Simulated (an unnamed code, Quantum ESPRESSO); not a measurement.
## One structure in several programs: Al3GaN4 (P-43m, 8 atoms in the cell)

Self-consistent single point.

```
CELL_PARAMETERS angstrom
      4.40144     0.00000     0.00000
      0.00000     4.40144     0.00000
      0.00000     0.00000     4.40144
ATOMIC_POSITIONS crystal
  Al 0.50000 0.50000 0.00000
  Al 0.00000 0.50000 0.50000
  Al 0.50000 0.00000 0.50000
  Ga 0.00000 0.00000 0.00000
  N  0.74416 0.74416 0.25584
  N  0.74416 0.25584 0.74416
  N  0.25584 0.25584 0.25584
  N  0.25584 0.74416 0.74416
```

Shared settings, as the unnamed code writes them: kpoints.mp_grid.grid = 6 6 6; magnetization.spin_orbit = true; scf.occupations.method = fermi_dirac; scf.occupations.width = 0.0015 Ry. Potentials and cutoffs stand in the table.

| code | model | pressure (GPa) | largest force (eV/Å) | gap on the mesh (eV) | cutoff |
|---|---|---|---|---|---|
| unnamed code | LDA (PW92) with spin-orbit coupling, PAW files made with PBE | -4.67 | 0.140 | 3.361 | 30.9 Ry |
| Quantum ESPRESSO | LDA (PZ), spin-orbit coupling, PseudoDojo fully relativistic norm-conserving (PBE) pseudopotentials | 0.22 | 0.284 | 3.309 | 85 Ry |

Gaps are read on the mesh.

The spread over the programs that give each value: pressure within 4.89 GPa; largest force within 0.144 eV/Å; gap on the mesh within 0.052 eV.

The unnamed code's pressure is given at a fixed set of plane waves, as the other plane-wave codes print theirs; with its correction for the finite basis it is -4.30 GPa (the shift of 0.36 GPa shows how far the cutoff is from converged). The same LDA comes in different parametrisations, which differ slightly. Both runs also use LDA with potentials made for PBE. This mismatch can shift pressures and forces by far more, and differently for each set of potentials, so the spread doesn't measure how well the programs agree on LDA itself.

The starting cell comes from a database of computed structures (which also holds hypothetical and non-ambient phases and stackings), without a prior relaxation at this level.

Left out of this page: FLEUR (stopped by limits of time or memory).

Keys are those of the unnamed code.
